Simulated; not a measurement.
Starting structure for a constructed model of the (0001) surface of hcp Ru, a pseudomorphic layer of Zn in the host's stacking (bottom of the slab: a bare face, its two planes held).

```yaml
crystal:
  lattice:
    - [2.72140, 0.00000, 0.00000]
    - [-1.36070, 2.35680, 0.00000]
    - [0.00000, 0.00000, 29.50000]
  atoms:
    - { symbol: Ru, position: [0.66667, 0.33333, 0.27881] }
    - { symbol: Ru, position: [0.33333, 0.66667, 0.35157] }
    - { symbol: Ru, position: [0.66667, 0.33333, 0.42434] }
    - { symbol: Ru, position: [0.33333, 0.66667, 0.49710] }
    - { symbol: Ru, position: [0.66667, 0.33333, 0.56986] }
    - { symbol: Ru, position: [0.33333, 0.66667, 0.64263] }
    - { symbol: Zn, position: [0.66667, 0.33333, 0.72119] }
```

These are PBE (plane waves to 420 eV, PAW) values and carry that method's errors.

Set-up: 7 atoms, 13.1 Å thick at the start with caps and adatoms (thin: gaps and levels are the slab's own); mesh 16x16x1; 0.1 eV smearing; dipole correction on; 2 atoms held, the rest relaxed; held to the start's symmetry, so lower structures may exist; no spin, no spin-orbit, no U. Held atoms (counted from 1): 1, 2.

Q: Which atoms move most when this structure relaxes, how far, and what energy is gained?

A: the energy falls by 0.040 eV. In PBE it is, or lies within 0.01 eV a 1x1 cell of, the lowest of the 2 structures of its composition computed so far; subsurface sites and larger cells were not tried. Moves over a fifth of the largest (Å, atoms counted from 1):

| atom | Δx | Δy | Δz |
|---|---|---|---|
| Zn7 | 0.00 | 0.00 | -0.16 |
| Ru6 | 0.00 | 0.00 | -0.05 |

Path of the relaxation:

```tsv
step	E − E_final (eV)	largest force component (eV/Å)
1	0.040	0.478
2	0.009	0.344
3	0.000	0.029
4	0.000	0.003
```
